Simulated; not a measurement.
Cost and result by functional for the adsorption energy of NH3 on the 1x1 (100) surface of rock-salt MgO (cut with top plane Mg + O), one in a 2x2 cell, started at the site 'bridge Mg-O (span 2.1 Å)', in the program (plane waves, PAW). Single points on the PBE structure, on one kind of machine; costs are rough ratios of the slab run's core time (references not counted) to the cheapest single point. r2SCAN's cost holds its higher cutoff (500 against 420 eV). Differences are taken against HSE06 for comparison alone: no measured value is at hand, so the table doesn't rank accuracy. All runs of the slab with NH3 used the same 3x3x1 k-mesh.

Host crystal: rock-salt MgO, with a band gap (PBE, scalar-relativistic without spin-orbit coupling).

Slab: 36 atoms, 6.4 Å thick at the start under the adsorbate (thin: gaps and levels are the slab's own); k 3x3x1, smearing 0.01 eV, dipole-corrected; 16 atoms held, the rest relaxed; no symmetry held; no spin, no spin-orbit, no U, no dispersion correction. At the end it is bonded to Mg. In PBE it is, or lies within 0.03 eV of, the lowest of the starts that converged. These notes are the PBE run's. Adsorption energies are against NH3(g). A negative adsorption energy means that the adsorbate is more stable on the surface than in its reference.

```json
[
 {"functional": "RPBE", "relative cost": "1", "adsorption energy (eV)": "-0.21", "less HSE06 (eV)": "0.20"},
 {"functional": "r2SCAN", "relative cost": "2", "adsorption energy (eV)": "-0.51", "less HSE06 (eV)": "-0.11"},
 {"functional": "HSE06", "relative cost": "40", "adsorption energy (eV)": "-0.40", "less HSE06 (eV)": "0.00"},
 {"functional": "PBE (the relaxed run's value)", "relative cost": "–", "adsorption energy (eV)": "-0.38", "less HSE06 (eV)": "0.02"}
]
```

The values span 0.31 eV, while the single points' costs differ by a factor of roughly 40. Differences are of unrounded values.

The program is a first-principles code.
